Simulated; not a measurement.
Surface: beta-cristobalite SiO2(100) with geminal silanols, 2x2 cell, lowest Si atoms H-capped and held; cell 10.3 x 10.3 Å; in-plane lattice constant set by hand; about 5 Å thick over the host's atoms, 20 atoms held. Computed with PBE-D3(BJ) (plane waves to 420 eV, PAW). k mesh 1 x 1 x 1. The slab states were run without spin polarisation. A thicker slab, a larger cell or a denser mesh can move such energies by a tenth of an eV or more. No zero-point or entropy terms are included. Each state was relaxed from one prepared geometry.

One TMB a cell is brought to beta-cristobalite SiO2(100) with geminal silanols. Relaxed result near the molecule:

| atom | x (Å) | y (Å) | z (Å) |
|---|---|---|---|
| Si(2) | 5.276 | 10.718 | 5.750 |
| Si(3) | 5.304 | 5.535 | 5.731 |
| O(17) | 4.870 | 9.441 | 4.802 |
| O(19) | 5.707 | 6.849 | 4.872 |
| O(36) | 1.484 | 10.326 | 6.607 |
| H(37) | 1.388 | 9.652 | 7.300 |
| O(40) | 1.560 | 5.059 | 6.483 |
| H(41) | 1.445 | 4.383 | 7.169 |
| H(43) | 8.396 | 5.572 | 6.677 |
| O(44) | 4.066 | 11.108 | 6.748 |
| H(45) | 3.135 | 10.820 | 6.591 |
| O(46) | 6.636 | 10.350 | 6.618 |
| H(47) | 6.489 | 9.638 | 7.268 |
| O(48) | 6.628 | 5.162 | 6.641 |
| H(49) | 6.416 | 4.776 | 7.508 |
| O(50) | 4.048 | 5.879 | 6.755 |
| H(51) | 3.113 | 5.572 | 6.562 |
| B(a0) | 4.129 | 6.691 | 8.417 |
| C(a1) | 4.514 | 5.466 | 9.376 |
| H(a2) | 5.551 | 5.098 | 9.274 |
| H(a3) | 4.433 | 5.796 | 10.425 |
| H(a4) | 3.842 | 4.600 | 9.275 |
| C(a5) | 2.640 | 7.277 | 8.558 |
| H(a6) | 1.857 | 6.536 | 8.773 |
| H(a7) | 2.628 | 8.001 | 9.388 |
| H(a8) | 2.340 | 7.822 | 7.648 |
| C(a9) | 5.241 | 7.830 | 8.205 |
| H(a10) | 5.395 | 8.341 | 9.168 |
| H(a11) | 6.225 | 7.465 | 7.871 |
| H(a12) | 4.864 | 8.583 | 7.498 |

Task: What is the adsorption energy against the free TMB and the slab before, and how much of it is dispersion?

Result: -0.44 eV (negative: bound); the D3 term gives -0.46 eV of it. Its closest contacts to the rest of the cell: B(a0)...O(50) 1.85 Å, H(a12)...H(47) 1.95 Å, H(a2)...H(49) 1.99 Å.

Here TMB is trimethylboron. The cristobalite slab is an idealised model of a hydroxylated silica surface, not a relaxed bulk phase.
